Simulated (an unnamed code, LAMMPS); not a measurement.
**Random Si-Ge alloy, 4x4x4 cubic cells, lattice parameter by Vegard's rule**

Cell 22.69 × 22.69 × 22.69 Å, Si153Ge359, 512 atoms. Prepared with Tersoff's 1989 multicomponent potential (SiCGe.tersoff) (LAMMPS): minimisation. 

That structure was relaxed on with PBE, support functions at accuracy medium on the grid of 370 eV (unnamed code). Basis: localised support functions (accuracy medium) on a full density matrix. k-points: zone centre alone; occupations: Fermi-Dirac, 0.020 eV; spin polarisation not allowed. No spin-orbit coupling.

The cell is held fixed in both steps. It stretches the alloy under the classical potential (pressure -3.4 GPa) and much less under PBE (-0.4 GPa).

What does DFT change in the classical structure?

The energy falls by 0.6 meV an atom over 3 steps; atoms move by 0.016 Å root mean square, 0.03 Å at most.
```
quantity                                                     classical minimum  after DFT steps
-----------------------------------------------------------  -----------------  ---------------
4-fold atoms (%)                                                         100.0            100.0
spread of bond angles (°)                                                  0.9              1.2
```
